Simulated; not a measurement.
A run: ZnSiP2 with a change (uniaxial strain ε_zz = +0.75 %); PBE, no SOC.

Input:

Input:
```yaml
crystal:
  lattice:
    - [-2.7092645345, 2.7092645345, 5.3093498126]
    - [2.7092645345, -2.7092645345, 5.3093498126]
    - [2.7092645345, 2.7092645345, -5.3093498126]
  atoms:
    - { symbol: Zn, position: [0, 0, 0] }
    - { symbol: Zn, position: [0.75, 0.25, 0.5] }
    - { symbol: Si, position: [0.5, 0.5, 0] }
    - { symbol: Si, position: [0.25, 0.75, 0.5] }
    - { symbol: P, position: [0.875, 0.8576819648, 0.4826819648] }
    - { symbol: P, position: [0.1423180352, 0.625, 0.0173180352] }
    - { symbol: P, position: [0.375, 0.3923180352, 0.5173180352] }
    - { symbol: P, position: [0.6076819648, 0.125, 0.9826819648] }
basis: { ecutwfc: 420, ecutrho_ratio: 4, xc_grid: 2, fft_grid_basis: typed }
kpoints: { mp_grid: { grid: [9, 9, 9] } }
hamiltonian:
  xc: pbe
  dispersion: none
  pseudopotentials: { kind: paw }
scf: { occupations: { method: fermi_dirac, width: 0.05 }, convergence: { dr2_threshold: 0.0000000008 } }
relax: { f_tol: 0.005, max_steps: 50 }
output: { forces: true, stress: true }
checkpoint: { write: state.ck, write_every: 1000 }
```

Output (explanatory and most iteration lines left out):

```
Relaxation: its limit of steps is 50 (relax.max_steps)
Pseudopotential: Zn, paw, valence charge 12
Pseudopotential: Si, paw, valence charge 4
Pseudopotential: P, paw, valence charge 5
Crystal: 8 atoms, lattice volume = 155.885 Å³
Basis set: ecut = 420 eV, 3001 PW (Γ), exchange–correlation on 90×90×90 points (8 copies of the dense FFT grid, shifted against one another)
Bands: 34, of which v1, the nominal top of the filled ones, is band 26 counted from 1 (25 counted from 0)
Symmetry: 8 space group operations
Space group: I-42d (ITA 122), of the structure as read, at distance tolerance 5.4e-5 Å
k-points: 75 of 729 (time reversal used)
Functional: x = pbe(κ = 0.804, μ = 0.2195149727645171), c = pbe(β = 0.06672455060314922)
SCF iter   1: F=—  HF=-10935.069419 eV  |F-HF|=—  |Δ(HF+E_count)|=         —  Δρ=9.83e-4  dr2=1.05e-3  ethr=1.77e-3  ⟨swp⟩=9.5  Hψ=14818  notcnv=0  defer=3
SCF iter   2: F=—  HF=-10935.067594 eV  |F-HF|=—  |Δ(HF+E_count)|=   1.83e-3  Δρ=5.84e-4  dr2=3.42e-4  ethr=2.02e-6  ⟨swp⟩=3.0  Hψ=5821  notcnv=0  defer=101
SCF 1 converged in 9 iterations: F = -10935.067760 eV  dr2 = 2.88e-11
relax step   1: F+E_penalty+E_count = -10935.06776021 eV  Δ(F+E_penalty+E_count) = +0.000e0 eV  max|allowed force component| = 2.909e-3 eV/Å  Δτ_max = 0.0000 Å  (9 SCF iters, accepted)
SCF converged after 9 iterations
Free energy (F): -10935.067760 eV
Internal energy: -10935.067760 eV  (E = F + TS)
E sigma→0 (E₀):  -10935.067760 eV
Entropy (-TS):   -0.000000 eV (-0.000 meV/atom)
Fermi energy:    7.187797 eV
--- Forces (eV/Å), atoms counted from 1 ---
  atom   1  Zn    -0.00000000     0.00000000     0.00000000
  atom   2  Zn    -0.00000000    -0.00000000     0.00000000
  atom   3  Si    -0.00000000     0.00000000     0.00000000
  atom   4  Si    -0.00000000     0.00000000     0.00000000
  atom   5  P     -0.00290873    -0.00000000    -0.00000000
  atom   6  P      0.00000000     0.00290873     0.00000000
  atom   7  P      0.00290873     0.00000000     0.00000000
  atom   8  P     -0.00000000    -0.00290873     0.00000000
--- Stress (GPa, compression-positive) ---
       -0.444166       0.000000       0.000000
        0.000000      -0.444166      -0.000000
        0.000000      -0.000000      -0.990911
  P = ⅓ Tr σ = -0.6264 GPa (-6.264 kbar)
--- Relaxed structure (1 steps of the walk, 1 accepted, 0 SCFs on fresh bases) ---
  atoms:
    - { symbol: Zn, position: [0.0, 0.0, 0.0] }
    - { symbol: Zn, position: [0.75, 0.25000000000000006, 0.5] }
    - { symbol: Si, position: [0.5, 0.5, 0.0] }
    - { symbol: Si, position: [0.25000000000000006, 0.75, 0.5] }
    - { symbol: P, position: [0.8750000000000001, 0.8576819648000001, 0.48268196480000003] }
    - { symbol: P, position: [0.14231803519999997, 0.625, 0.017318035200000026] }
    - { symbol: P, position: [0.37499999999999994, 0.3923180352000001, 0.5173180352000001] }
    - { symbol: P, position: [0.6076819648000001, 0.125, 0.9826819648000001] }
```

Whether these cells are dynamically stable was not tested. The cell was made from ZnSiP$_{2}$ in the chalcopyrite structure (space group I-42d, No. 122) by this change: uniaxial strain ε_zz = +0.75 %.
